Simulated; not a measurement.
Start of a relaxation of (SrTiO3)4/(BaTiO3)4 cubic perovskite (001) superlattice on BaTiO3 +3.0% (BaTiO3 held in this type, which need not be the stable form; untilted and non-polar, as the cell's symmetry holds it, where a distortion can lie lower):

```
CELL_PARAMETERS angstrom
      4.13987     0.00000     0.00000
      0.00000     4.13987     0.00000
      0.00000     0.00000    30.80256
ATOMIC_POSITIONS crystal
  Sr 0.00000 0.00000 0.00000
  O  0.50000 0.50000 0.00000
  Ti 0.50000 0.50000 0.06113
  O  0.50000 0.00000 0.06113
  O  0.00000 0.50000 0.06113
  Sr 0.00000 0.00000 0.12225
  O  0.50000 0.50000 0.12225
  Ti 0.50000 0.50000 0.18338
  O  0.50000 0.00000 0.18338
  O  0.00000 0.50000 0.18338
  Sr 0.00000 0.00000 0.24451
  O  0.50000 0.50000 0.24451
  Ti 0.50000 0.50000 0.30564
  O  0.50000 0.00000 0.30564
  O  0.00000 0.50000 0.30564
  Sr 0.00000 0.00000 0.36676
  O  0.50000 0.50000 0.36676
  Ti 0.50000 0.50000 0.42789
  O  0.50000 0.00000 0.42789
  O  0.00000 0.50000 0.42789
  Ba 0.00000 0.00000 0.49176
  O  0.50000 0.50000 0.49176
  Ti 0.50000 0.50000 0.55564
  O  0.50000 0.00000 0.55564
  O  0.00000 0.50000 0.55564
  Ba 0.00000 0.00000 0.61951
  O  0.50000 0.50000 0.61951
  Ti 0.50000 0.50000 0.68338
  O  0.50000 0.00000 0.68338
  O  0.00000 0.50000 0.68338
  Ba 0.00000 0.00000 0.74725
  O  0.50000 0.50000 0.74725
  Ti 0.50000 0.50000 0.81113
  O  0.50000 0.00000 0.81113
  O  0.00000 0.50000 0.81113
  Ba 0.00000 0.00000 0.87500
  O  0.50000 0.50000 0.87500
  Ti 0.50000 0.50000 0.93887
  O  0.50000 0.00000 0.93887
  O  0.00000 0.50000 0.93887
```

All values below come from PBE (plane waves to 420 eV, PAW). Scalar-relativistic, without spin–orbit coupling; the runs are not spin-polarised. Its k-point mesh 6×6×1, Fermi–Dirac width 0.01 eV.

Held fixed: cell quantities a, b, angles; free forces relaxed under 0.02 eV/Å.

Task: What does it relax into, and how much energy is released?

Result: The energy falls by 0.093 eV, and the end has space group P4/mmm, which the start had and the run cannot lower.

```
CELL_PARAMETERS angstrom
      4.13987     0.00000     0.00000
      0.00000     4.13987     0.00000
      0.00000     0.00000    31.07178
ATOMIC_POSITIONS crystal
  Sr 0.00000 0.00000 0.99855
  O  0.50000 0.50000 0.99846
  Ti 0.50000 0.50000 0.06015
  O  0.50000 0.00000 0.06017
  O  0.00000 0.50000 0.06017
  Sr 0.00000 0.00000 0.12174
  O  0.50000 0.50000 0.12175
  Ti 0.50000 0.50000 0.18338
  O  0.50000 0.00000 0.18338
  O  0.00000 0.50000 0.18338
  Sr 0.00000 0.00000 0.24502
  O  0.50000 0.50000 0.24502
  Ti 0.50000 0.50000 0.30661
  O  0.50000 0.00000 0.30659
  O  0.00000 0.50000 0.30659
  Sr 0.00000 0.00000 0.36821
  O  0.50000 0.50000 0.36831
  Ti 0.50000 0.50000 0.42969
  O  0.50000 0.00000 0.42873
  O  0.00000 0.50000 0.42873
  Ba 0.00000 0.00000 0.49308
  O  0.50000 0.50000 0.49329
  Ti 0.50000 0.50000 0.55657
  O  0.50000 0.00000 0.55652
  O  0.00000 0.50000 0.55652
  Ba 0.00000 0.00000 0.61999
  O  0.50000 0.50000 0.62000
  Ti 0.50000 0.50000 0.68338
  O  0.50000 0.00000 0.68338
  O  0.00000 0.50000 0.68338
  Ba 0.00000 0.00000 0.74677
  O  0.50000 0.50000 0.74677
  Ti 0.50000 0.50000 0.81020
  O  0.50000 0.00000 0.81024
  O  0.00000 0.50000 0.81024
  Ba 0.00000 0.00000 0.87368
  O  0.50000 0.50000 0.87347
  Ti 0.50000 0.50000 0.93708
  O  0.50000 0.00000 0.93804
  O  0.00000 0.50000 0.93804
```
